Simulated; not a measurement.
A frame of ab initio MD of molten Si24O50 on bcc W (001), 1050 fs into this leg, kinetic temperature 2834 K, at a set volume with crystal atoms held. The leg lasts 1.1 ps and starts with fresh velocities, so the frame isn't in equilibrium. It is a model cell: composition and starting density were chosen by hand.

```xyz
119
Lattice="9.5529 0.0000 0.0000 0.0000 9.5529 0.0000 0.0000 0.0000 21.2887" Properties=species:S:1:pos:R:3 pbc="T T T"
W      0.0000     0.0000     0.3000
W      0.0000     3.1840     0.3000
W      0.0000     6.3690     0.3000
W      3.1840     0.0000     0.3000
W      3.1840     3.1840     0.3000
W      3.1840     6.3690     0.3000
W      6.3690     0.0000     0.3000
W      6.3690     3.1840     0.3000
W      6.3690     6.3690     0.3000
W      1.5920     1.5920     1.8920
W      1.5920     4.7760     1.8920
W      1.5920     7.9610     1.8920
W      4.7760     1.5920     1.8920
W      4.7760     4.7760     1.8920
W      4.7760     7.9610     1.8920
W      7.9610     1.5920     1.8920
W      7.9610     4.7760     1.8920
W      7.9610     7.9610     1.8920
W      0.0000     0.0000     3.4840
W      0.0000     3.1840     3.4840
W      0.0000     6.3690     3.4840
W      3.1840     0.0000     3.4840
W      3.1840     3.1840     3.4840
W      3.1840     6.3690     3.4840
W      6.3690     0.0000     3.4840
W      6.3690     3.1840     3.4840
W      6.3690     6.3690     3.4840
W      1.5920     1.5920     5.0760
W      1.5920     4.7760     5.0760
W      1.5920     7.9610     5.0760
W      4.7760     1.5920     5.0760
W      4.7760     4.7760     5.0760
W      4.7760     7.9610     5.0760
W      7.9610     1.5920     5.0760
W      7.9610     4.7760     5.0760
W      7.9610     7.9610     5.0760
W      0.0000     0.0000     6.6690
W      0.0000     3.1840     6.6690
W      0.0000     6.3690     6.6690
W      3.1840     0.0000     6.6690
W      3.1840     3.1840     6.6690
W      3.1840     6.3690     6.6690
W      6.3690     0.0000     6.6690
W      6.3690     3.1840     6.6690
W      6.3690     6.3690     6.6690
Si     8.0543     4.5966    12.3810
Si     2.9352     5.4154    16.8448
Si     7.4271     2.1151    14.4204
Si     8.0171     7.2135     8.9905
Si    -4.7148     1.3285     8.6090
Si     2.0451     1.6295    19.1247
Si     2.1115     1.8558     8.1929
Si     4.5299     4.5299    18.9447
Si     3.6070     8.9877     9.2680
Si     5.6049     5.2268    13.5946
Si     2.2491     2.2777    16.1539
Si    10.7143     6.9639    18.7065
Si     1.7603     1.8000    11.2663
Si     7.8670     1.6473     9.2955
Si     3.0729     4.6225    12.1638
Si     7.9230    11.1346    20.1173
Si     5.1861     0.9637    16.2934
Si     9.4450     6.6069    11.5615
Si     8.2578     1.6194    12.0566
Si    -1.6226     5.4166    15.3566
Si     2.9672     6.9314    14.0589
Si     2.5454     5.8946     9.7608
Si     6.6166     1.2971    18.2729
Si     1.5060     9.0136    12.3233
O      5.5492     3.4267    19.7903
O      6.7638     9.8019    19.7690
O      6.5767     1.4420    15.4854
O      3.9210     1.8229    16.0027
O      7.9302     7.1926    10.4767
O      4.5565     6.5280    13.2389
O      2.3152     5.8118    13.1461
O      8.3392     6.3259    16.5857
O      5.2509     7.7191    20.9329
O      6.9252     5.0432    20.4395
O      0.4244     1.9164    19.7728
O      8.5841     5.2778    13.7658
O     12.2654     9.9959    19.9402
O      7.5609     5.7382     7.9869
O      2.2737     3.0604    12.4671
O     -0.0259     6.9543     8.5986
O      8.0804     0.9917    13.5104
O     11.2272     6.7296    10.7837
O      5.2973     1.9673    18.0624
O      6.0539     5.3596    15.1944
O      5.2583     4.9716     7.3285
O      5.9024     2.7245     9.0540
O      3.2308     4.6145    10.6918
O     12.3052     6.9748    19.7641
O      4.4530     4.8302    17.3704
O      1.7133     6.0746    17.6584
O      6.5445     8.2160     8.4637
O      2.2298     5.2993     8.2191
O      2.4713     8.9961    10.7812
O     -0.8168     2.9193     8.5767
O      7.5215     0.8837    10.6309
O      2.7649     6.3601    15.4550
O      0.1837     7.7176    12.7610
O      9.4542     5.2870    20.2034
O     -1.3400     3.4278    14.8895
O      8.9130     0.1973     8.4253
O      8.1491    11.3810    18.3416
O      6.6461     5.5459    12.2636
O      6.1222    -0.1886    17.1084
O      1.8656     1.0501    17.7327
O      1.2759     0.9344    12.8940
O     10.9347     1.7222     9.6065
O      1.9086     3.8569    16.5326
O     -2.0189     3.0255    12.7266
O      3.1471     2.6580    19.4926
O      9.4111     5.0822    11.3318
O      2.3509     8.3037    13.5110
O      3.6911     6.7084     9.0476
O      4.6139     3.9720    12.9175
O      0.0245     2.3839    11.4722
```

Level of theory: PBE, scalar-relativistic without spin-orbit coupling (plane waves to 420 eV, PAW). Sampling: the zone centre alone; Fermi-Dirac width 0.1 eV; no spin polarisation. One k-point is coarse where levels lie close to the Fermi energy, as here: forces can move by some tenths of an eV/Å on a denser mesh.

Task: Give the forces on the atoms.

Result: 
```
atom     Fx     Fy     Fz
----  -----  -----  -----
W1     0.18   0.67   1.46
W2     0.21  -0.21  -0.28
W3     0.46  -1.04   1.20
W4    -0.46  -0.36   3.74
W5     0.15   0.55   0.45
W6    -0.52   0.68  -1.96
W7    -0.75  -0.34   4.20
W8     1.08   0.82  -2.40
W9     0.65  -2.65  -0.83
W10    0.52   0.30  -0.82
W11    0.47  -0.03  -0.70
W12    0.53   0.38  -0.18
W13   -0.21  -0.15  -0.85
W14   -0.31   0.11   0.35
W15   -0.33   0.12   0.62
W16    0.43  -0.24  -0.43
W17    0.94  -0.54   1.57
W18   -0.42   0.82  -0.41
W19   -0.02  -0.02  -0.02
W20   -0.06   0.06  -0.30
W21   -0.01   0.15  -0.07
W22    0.01  -0.37  -0.27
W23   -0.16  -0.06   0.28
W24   -0.21   0.08   0.34
W25    0.14  -0.15   0.13
W26    0.02   0.07  -0.11
W27   -0.23   0.24  -0.17
W28   -0.28   0.34   0.66
W29   -0.27   0.14  -0.24
W30    0.22  -0.50   0.68
W31    0.34   0.70   0.91
W32    0.43   0.27   0.24
W33    0.11   0.59  -0.02
W34    0.19   0.23   0.72
W35    0.16  -0.52  -0.16
W36    0.84   0.21  -0.22
W37    0.42   0.58   0.12
W38   -0.37  -0.66   0.29
W39   -0.31  -0.85   0.66
W40   -0.33  -0.12  -0.02
W41    0.67   0.50  -1.20
W42   -0.32  -0.39   1.84
W43   -0.12  -1.08   1.74
W44   -0.95  -0.60   0.34
W45    0.44   1.27  -0.90
Si46  -0.45   1.87   0.94
Si47  -2.19  -3.10  -2.89
Si48   3.17   4.67   0.16
Si49  -4.06   0.39  -5.79
Si50   1.48   1.73  -0.95
Si51  -3.70   0.82   1.47
Si52  -0.49  -1.69  -1.50
Si53   0.56  -1.81   4.89
Si54  -1.34  -1.44   0.19
Si55  -3.40   1.70  -2.56
Si56  -1.20  -1.49   0.60
Si57  -1.41   4.63   6.49
Si58  -3.10   3.28   3.62
Si59   0.64   1.08  -5.90
Si60   0.37  -3.27  10.16
Si61   3.80   1.04   2.13
Si62   3.64   0.36   3.80
Si63   2.12   5.95  -1.92
Si64   1.27   1.22  -2.96
Si65  -1.17  -1.63  -0.30
Si66   3.52  -0.41  -6.07
Si67   0.58  -1.85  -0.67
Si68   1.75  -5.84  -1.48
Si69   1.00  -4.20   0.29
O70   -1.06   0.09   0.21
O71   -0.33   1.24  -4.84
O72   -3.67  -0.68   0.68
O73   -1.75   0.05  -1.51
O74    2.20  -0.60   7.65
O75   -0.47   1.30   2.60
O76   -1.38  -4.28  -2.92
O77   -0.08  -1.60  -1.90
O78   -0.82   1.38  -0.13
O79    0.06   1.67   1.04
O80    1.58   0.13   1.74
O81    0.73   2.22   0.54
O82    0.24  -2.70  -0.76
O83    1.40   1.52   2.39
O84    0.60   0.13  -3.05
O85    2.41   0.80  -2.23
O86    0.46  -3.43  -0.26
O87   -3.71  -0.28   0.60
O88   -3.30   1.39  -3.04
O89    2.82  -0.66  -1.82
O90   -1.72  -1.19  -0.59
O91    0.89  -1.85  -0.90
O92   -0.15   2.04  -7.24
O93   -1.21  -0.31   0.98
O94   -1.80   1.18  -2.01
O95    2.67  -3.44  -3.74
O96    1.92  -1.47  -1.39
O97   -1.44  -1.43  -1.04
O98   -0.64   2.07   1.46
O99   -1.02  -0.76   0.03
O100   0.51   0.49   4.33
O101   1.09  -1.31   5.78
O102  -0.22   1.04  -3.03
O103   0.72  -1.33  -1.43
O104  -0.83  -0.57   3.21
O105  -1.47   1.39   0.70
O106  -2.29  -0.56   0.84
O107   1.44  -2.06   0.42
O108  -1.14   1.41   0.52
O109   0.10   0.68  -5.66
O110   0.48  -0.61  -2.61
O111   0.95   0.12   2.90
O112   2.93   1.49   0.39
O113  -1.35   0.28  -2.80
O114   0.94   4.21   1.33
O115  -3.34  -4.29   1.38
O116   2.13   0.41   1.60
O117   2.71   4.74  -0.63
O118  -0.29   2.09   0.91
O119  -0.84  -1.17  -0.42
```
(forces in eV/Å)
